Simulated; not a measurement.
Input and output of a self-consistent single point for Zn2SeS (P1, 4 atoms in the cell) (unnamed code).

Method of the run: PBEsol with spin-orbit coupling, PAW files made with PBE (plane waves; the unnamed code).

```
CELL_PARAMETERS angstrom
      3.90929     0.00000     0.00000
      0.00000     3.90929     0.00000
      0.00000     0.00000     5.52212
ATOMIC_POSITIONS crystal
  Zn 0.51062 0.98869 0.75631
  Zn 0.99391 0.50904 0.23499
  Se 0.00009 0.99796 0.50170
  S  0.49538 0.50431 0.00701
```

Reference input (self-consistent single point, DFT, PBEsol, plane waves, PAW files made with PBE): kpoints.mp_grid.grid = 5 5 4; hamiltonian.xc = pbesol; hamiltonian.pseudopotentials = {kind: paw} (an earlier, softer set of the program's PAW files); scf.occupations.method = fixed. This run's input differs from it in these lines:

Unnamed-code input:
```diff
@@ -15,3 +15,6 @@
   xc: pbesol
-  pseudopotentials: { paw: { folder: ./paw }, kind: paw }
+  pseudopotentials: { paw: { folder: ./paw }, kind: paw_fr }
+magnetization:
+  noncollinear: true
+  spin_orbit: true
 scf:
```

Output, abridged:

```
SCF iter   1: F=—  HF=-12874.648806 eV  |F-HF|=—  |Δ(HF+E_count)|=         —  Δρ=5.37e-2  dr2=1.71e0  dr2_m=0.00e0 (ungated)  ethr=3.10e-3  |M|=0.00e0 ∫|m|=0.00e0 μB  |m|>n=0.0e0 m-floor=0.0e0 τ_xc=0.0e0  β_m=0.30  ⟨swp⟩=7.1  Hψ=13760  notcnv=0  defer=288
all-band conjugate gradients solve this SCF's bands
preconditioner: auto → Resta (q_TF=auto, 2.466 Å⁻¹)
spin=Noncollinear: Resta preconditioning applied to the charge; magnetization (m_x, m_y, m_z) channels mix plain (no charge-response kernel on spin).
   [... lines left out ...]
SCF iter   9: F=—  HF=-12874.103879 eV  |F-HF|=—  |Δ(HF+E_count)|=   4.46e-6  Δρ=5.09e-5  dr2=1.00e-6  dr2_m=0.00e0 (ungated)  ethr=2.50e-8  |M|=0.00e0 ∫|m|=0.00e0 μB  |m|>n=0.0e0 m-floor=0.0e0 τ_xc=0.0e0  β_m=0.76  ⟨swp⟩=2.0  Hψ=4276  notcnv=0  defer=285
SCF iter  10: F=-12874.103879 eV  HF=-12874.103879 eV  |F-HF|=5.18e-8  |Δ(HF+E_count)|=   6.17e-7  Δρ=1.11e-5  dr2=5.41e-8  dr2_m=0.00e0 (ungated)  ethr=2.17e-10  |M|=0.00e0 ∫|m|=0.00e0 μB  |m|>n=0.0e0 m-floor=0.0e0 τ_xc=0.0e0  ⟨swp⟩=14.0  Hψ=18771  notcnv=0
SCF 1 converged in 10 iterations: F = -12874.103879 eV  dr2 = 5.41e-8
Magnetization: |M| = 0.0000 μB,  M = (+0.0000, +0.0000, +0.0000) μB
Absolute magnetization: 0.0000 μB (∫|m|)
  site 0: m = (+0.0000, +0.0000, +0.0000) μB, |m| = 0.0000 μB  (R = 0.97 Å)
  site 1: m = (+0.0000, +0.0000, +0.0000) μB, |m| = 0.0000 μB  (R = 0.96 Å)
  site 2: m = (+0.0000, +0.0000, +0.0000) μB, |m| = 0.0000 μB  (R = 0.98 Å)
  site 3: m = (+0.0000, +0.0000, +0.0000) μB, |m| = 0.0000 μB  (R = 0.96 Å)
Free energy (F): -12874.103879 eV
Internal energy: -12874.103879 eV  (E = F + TS)
E sigma→0 (E₀):  -12874.103879 eV
Fermi energy:    6.291255 eV
--- Forces (eV/Å), atoms counted from 1 ---
  atom   1  Zn    -0.27617809     0.20196843     0.37943103
  atom   2  Zn     0.01896282    -0.20083572     0.11326370
  atom   3  Se     0.23461566     0.25614997    -0.12287376
  atom   4  S      0.02260461    -0.25728531    -0.36982602
--- Stress (GPa, compression-positive) ---
       -0.069529       0.047606      -0.419217
        0.047606      -1.786522       0.034997
       -0.419217       0.034997      -0.972450
  P = ⅓ Tr σ = -0.9428 GPa (-9.428 kbar)
  The stress holds the Pulay correction. Without it, at fixed plane waves, as pw.x and ABINIT print it: P = -1.0132 GPa
```

The run converged in 10 iterations. Against the reference run the pressure stays at -0.94 GPa, the largest force stays at 0.511 eV/Å and the gap on the mesh goes from 1.467 to 1.406 eV.

The starting cell comes from a database of computed structures (which also holds hypothetical and non-ambient phases and stackings), without a prior relaxation at this level. Its atoms were displaced at random from the sites of space group no. 115. The unnamed code's pressure includes its estimate of the finite-basis (Pulay) stress.

Cost on one core of a shared machine: roughly 2 min.
